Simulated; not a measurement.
Consider C in the graphite type structure (space group P6_3/mmc, No. 194; a = 2.458 Å, c = 6.565 Å; layered, stacked along the Cartesian z axis). Axes: x lies along a and z along c of the hexagonal cell.

Computed with PBEsol-D3(BJ), spin-orbit coupling left out, earlier PAW set.

Strains are applied to the cell and any free atomic positions relax; under biaxial strain the out-of-plane vector relaxes too.

One change was made to it. Results:

The volume per atom grows by 0.285 Å³, from 8.59 Å³ to 8.87 Å³; the pressure (mean of the normal stresses, compression positive) goes from zero to -12.7 GPa; the band gap remains zero.

Task: Which of these changes matches the shifts?
A. uniaxial strain ε_yy = +2.03 %
B. biaxial strain +1.53 %, plane normal [001], relaxed out of plane
C. isotropic strain +4.84 %

Result: B, biaxial strain +1.53 %, plane normal [001], relaxed out of plane. For comparison, the pressure in the other runs: isotropic strain +4.84 % gives -32.6 GPa; uniaxial strain ε_yy = +2.03 % gives -8.6 GPa.

A case with no gap was solved on a k-mesh chosen for an insulator, which is coarse for it. Stability against distortions was not tested. Gaps under 0.05 eV, about the width of the smearing, are given as zero.
